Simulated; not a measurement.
**C vacancy + C vacancy + Cu interstitial (diamond host)**

Method: PBE, PAW (plane waves to 420 eV). A 2×2×2 supercell of 64 sites was used; the energies come from a 2×2×2 shifted sampling of its zone. Sites at the start: the C site; C 1.55 Å away; midway between the emptied sites. Charged cells carry a point-charge image correction with potential alignment at far atoms. Dielectric constants: PBE linear response of the host. Host gap at this level: 4.13 eV. A cell of this size leaves errors of a few tenths of an eV. The semilocal functional narrows the gap, so deep levels can fall outside it. Spin–orbit coupling is left out, and no Hubbard U is applied to the open shells. Each state is the lowest found from its start.

Formation energies E_f are given with the Fermi level at the valence-band maximum. Chemical conditions: host crystal and elements as references (Δμ(C) = 0.14 eV, Δμ(Cu) = 0.00 eV; Cu taken from its element, since no compound that bounds it was computed at this level; only phases computed here count, gases as isolated molecules at 0 K). Reference phases: C: graphite, Cu: fcc Cu.

```csv
charge,moment (μB),point group,largest move off a lattice site (Å),image correction with alignment (eV),"E_f, host crystal and elements as references (eV)",above the lowest spin state (eV)
+1†,fractional,–,0.10,0.36,–,0.00
+1†,not spin-polarised,–,0.10,0.36,–,0.01
0†,quenched,–,0.09,0.00,6.61,0.00
−1,not spin-polarised,D3d,0.09,0.31,7.47,0.00
−2†,1.0,–,0.10,1.37,–,0.00
```

† Not settled in this cell, so no level is given: charge +1: fractional moment, a level filled in part, level within 0.1 eV of a band edge or past it; charge 0: a level filled in part; charge −2: a level filled in part.

Point groups are those of the whole cell at tolerances of 0.03 and 0.1 Å ("near" where only the looser one holds); none is given for unsettled states.

Starting moments that weren't kept: charge +1 began with 2 μB and ended with 0.5; charge 0 began with 1 μB and ended with 0.0.

Flagged in the runs: a doubtful potential alignment.

All states together cost around 19 core-minutes (rough).
